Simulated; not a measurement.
Structures of equal composition on the (111) surface of silicon (Si plane on top): (√3x√3)R30° Si adatom at H3; (√3x√3)R30° Si adatom at T4. The slabs share one bottom face, and each structure is named by its start. These are constructed structures in small cells; real faces may alloy, dewet or reconstruct in larger ones, and not all known structures of the face are among them. Slabs of about 13 Å, Fermi-Dirac smearing of 0.025 eV. Bottom of the slabs: H caps. Relaxed from the named starts with such symmetry as they have, on meshes of like density; energies extrapolated to zero smearing; spin only where a row says so; no spin-orbit coupling, no U. Brackets mark spin-polarised runs, whose order is one that fits the cell. Where a second, spin-polarised start was run, the lower counts.

Level of theory: r2SCAN, at the PBE geometry (plane waves to 500 eV, PAW).

Q: Order them by energy per 1x1 cell (lowest first) at the level r2SCAN, at the PBE geometry.

A: (√3x√3)R30° Si adatom at T4 (0.000 eV [spin, 1.0 μB a cell]), (√3x√3)R30° Si adatom at H3 (0.251 eV [spin start, no net moment], no gap on the mesh)
